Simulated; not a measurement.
Take AlAs in the zinc blende structure (space group F-43m, No. 216; a = 5.678 Å) as the base. Axes: x, y, z lie along the cube axes.

The change: compressive biaxial strain of 3.06 % in the plane normal to [001], as in epitaxy on a mismatched substrate; the out-of-plane cell vector and the atoms relax.

Levels (PAW): r2SCAN (500 eV, no SOC); HSE06+SOC (420 eV, with spin-orbit coupling).

The geometry is relaxed with r2SCAN.

| Property | Result |
|---|---|
| r2SCAN band gap | 1.55 eV |
| r2SCAN valence-band top at Γ | 0.00, 0.00, -0.34 eV |

**Question.** What does HSE06+SOC give at this geometry for the band gap and valence-band top at Γ?

**Answer.** The band gap increases by 0.16 eV, from 1.55 eV to 1.71 eV; the valence-band top at Γ (three highest Kramers pairs, from the VBM) becomes 0.00, -0.14, -0.53 eV (r2SCAN: 0.00, 0.00, -0.34 eV).

Single points use the geometry relaxed with r2SCAN. HSE06 gaps are upper bounds (no full band path). Differences between runs with and without spin-orbit coupling are approximate. Stability against distortions was not tested.
